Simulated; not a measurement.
The starting structures come from a database of crystals and need not be the phases stable at ambient conditions.

```yaml
crystal:
  lattice:
    - [3.68318, 0.00000, 0.00000]
    - [-1.84159, 3.18973, 0.00000]
    - [1.84159, 1.06324, 3.00730]
  atoms:
    - { symbol: Mg, position: [0.00000, 0.00000, 0.00000] }
    - { symbol: S, position: [0.00000, 0.50000, 0.50000] }
```

Space group of this cell: Fm-3m, rock salt. The cell is taken as given.

All values below come from r2SCAN (plane waves, PAW).

The current runs along the normal of the first two printed vectors; no spin-orbit coupling. Scaled by the factor s: all lengths (ions clamped). Meshes 12×12×12 and 12×12 across the current in all rows.

| s | mean pressure (GPa) | band gap (eV) |
|---|---|---|
| 0.98 | 5.1 | ? |
| 1.00 | -0.3 | 3.46 |
| 1.02 | -4.4 | 3.33 |

### Question
Take the slope of the band gap against ln s from the two given rows, extrapolate to s = 0.98, and say what the run there gives.

### Answer
Slope = (3.33 − 3.46) / ln 1.02 = -6.56 eV. The line gives 3.46 + (-6.56) × ln 0.98 = 3.59 eV. The run gives 3.58 eV, which agrees with the line within the rounding of the gaps.
